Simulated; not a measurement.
Band offset of NaI/KBr (110) on KBr by the potential line-up, from a (110) superlattice of 7 layers of NaI and 7 of KBr (both in the rock salt type), in-plane lattice that of KBr; the cell holds Na7I7K7Br7. Offsets are the edge of KBr less that of NaI.

Values marked by level come from PBE (plane waves to 420 eV, PAW); HSE06 (plane waves to 420 eV, PAW). Geometries and values that name no level are of the first. Spin–orbit coupling is left out; PBE gaps are too small against experiment, and in wide-gap alkali halides so are those of HSE06; with elements this heavy it can move edges by tenths of an eV. Its k-point mesh 5×4×1, Fermi–Dirac width 0.01 eV. HSE06 ran on meshes of its own (4×3×5, 4×3×4); its edges and gaps are taken over the mesh and over extra points off it, mostly where PBE has its edges.

```tsv
quantity (eV)	NaI	KBr
valence edge over the bulk's mean potential (HSE06)	-2.104	-1.874
conduction edge over the same (HSE06)	2.302	3.598
```

In the superlattice the mean electrostatic potential energy in KBr lies -1.458 eV against that in NaI (PBE).

### Question
Work out the offsets and the type of alignment.

### Answer
Valence: -1.874 − (-2.104) + (-1.458) = -1.23 eV. Conduction: 3.598 − (2.302) + (-1.458) = -0.16 eV. At this level the junction is type II (staggered), but the conduction offset is small against the miss of HSE06 in such wide gaps, so the type isn't settled.
